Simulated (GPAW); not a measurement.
GPAW run on ZrO₂ (Imm2, 3 atoms in the cell): self-consistent single point.

Method of the run: PBE, GPAW PAW datasets PBE (gpaw-data 1.0.1) (plane waves; GPAW).

The change in words: 1 x 1 x 1 supercell, one O atom moved by 0.02 angstrom along z. Reference geometry:
```
ZrO2
1.0
    0.00000     2.55773     2.55773
    2.55773     0.00000     2.55773
    2.55773     2.55773     0.00000
Zr O
1 2
Direct
  0.00000   0.00000   0.00000
  0.25000   0.25000   0.25000
  0.75000   0.75000   0.75000
```

Reference input (self-consistent single point, DFT PBE, plane waves, GPAW PAW datasets PBE (gpaw-data 1.0.1)): mode = pw; ecut = 900 eV; xc = PBE; kpts = 5 5 5; mesh shift (steps) = 0 0 0; occupations.name = fermi-dirac; occupations.width = 0.01 eV; nbands = -4; convergence.density = 1e-05 e/electron; convergence.bands = -2; symmetry.symmorphic = false; symmetry.tolerance = 0.0005. This run's input differs from it in these lines:

```diff
@@ -10,3 +10,3 @@
                          [1.278863, 1.278863, 1.278863],
-                         [3.836588, 3.836588, 3.836588]],
+                         [3.836587, 3.836587, 3.856589]],
               pbc=True)
```

The program printed (abridged):

```
     iter     time        total  log10-change:
                         energy   eigst   dens
iter:   1 --:--:--   -32.043406   +0.59
iter:   2 --:--:--   -30.904963   -0.47  -0.88
iter:   3 --:--:--   -27.896312   +0.28  -0.93
iter:   4 --:--:--   -28.059451   -0.96  -1.31
iter:   5 --:--:--   -28.270775   -1.44  -1.34
iter:   6 --:--:--   -28.069268   -0.41  -1.51
iter:   7 --:--:--   -28.113242   -1.20  -1.94
iter:   8 --:--:--   -28.054773   -2.51  -1.79
iter:   9 --:--:--   -28.007825   -1.79  -1.92
iter:  10 --:--:--   -28.010600   -2.86  -2.31
iter:  11 --:--:--   -28.011068c  -3.66  -2.31
   [... lines left out ...]
iter:  14 --:--:--   -28.005384c  -3.89  -2.89
iter:  15 --:--:--   -28.005385c  -4.66  -3.76
   [... 4 lines left out ...]
iter:  20 --:--:--   -28.005387c  -5.44  -3.83
iter:  21 --:--:--   -28.005387c  -6.81  -4.33
iter:  22 --:--:--   -28.005386c  -6.94  -4.36
iter:  23 --:--:--   -28.005386c  -7.01  -4.41
iter:  24 --:--:--   -28.005386c  -7.42c -4.50
iter:  25 --:--:--   -28.005386c  -7.98c -4.55
iter:  26 --:--:--   -28.005386c  -7.48c -4.58
iter:  27 --:--:--   -28.005386c  -8.38c -4.83
iter:  28 --:--:--   -28.005386c  -8.91c -4.87
iter:  29 --:--:--   -28.005386c  -7.36  -4.93
iter:  30 --:--:--   -28.005386c  -7.96c -5.08c
Converged after 30 iterations.

Dipole moment: (0.001511, 0.001511, 0.057681) |e|*Ang

Energy contributions relative to reference atoms: (reference = -101975.275837)

Kinetic:        +22.334690
Potential:      -26.849580
External:        +0.000000
XC:             -24.127654
Entropy (-ST):   -0.000000
Local:           +0.637158
SIC:             +0.000000
--------------------------
Free energy:    -28.005386
Extrapolated:   -28.005386

Showing only first 2 kpts
 Kpt  Band  Eigenvalues  Occupancy
  0    10      7.43807    2.00000
  0    11      7.45133    2.00000
  0    12     11.27991    0.00000
  0    13     11.28197    0.00000

  1    10      5.79339    2.00000
  1    11      7.47510    2.00000
  1    12     11.76782    0.00000
  1    13     12.40586    0.00000

Fermi level: 8.35650

Gap: 3.495 eV
Transition (v -> c):
   [... lines left out ...]
Direct gap: 3.829 eV
Transition at: (s=0, k=0, n=11, [0.00, 0.00, 0.00])
Energy (eV): -28.005386

Forces in eV/Ang:
  0 Zr    0.00000    0.00000    0.03912
  1 O     0.00000    0.00000    0.15713
  2 O     0.00000    0.00000   -0.19617

Stress tensor:
     0.010546    -0.003458    -0.000000
    -0.003458     0.010546    -0.000000
    -0.000000    -0.000000     0.010330
Stress (GPa, Voigt): [ 1.6896  1.6896  1.655  -0.     -0.     -0.5541]
```

The run converged in 30 iterations. GPAW prints stress with tension positive. Against the reference run the free energy is nearly the same (within 1 meV/atom), the largest force goes from 0.000 to 0.196 eV/Å and the gap on the mesh goes from 3.506 to 3.495 eV.

At such cutoffs GPAW's stress carries a finite-basis (Pulay) error, which enters relaxed cells too; its log prints stress with tension positive.

The starting cell has typed, rounded lattice constants, without a prior relaxation at this level. Its lattice was rescaled by up to half a per cent. For this run, on top of that: 1 x 1 x 1 supercell, one O atom moved by 0.02 angstrom along z.

Cost on one core of a shared machine: roughly 60 s.
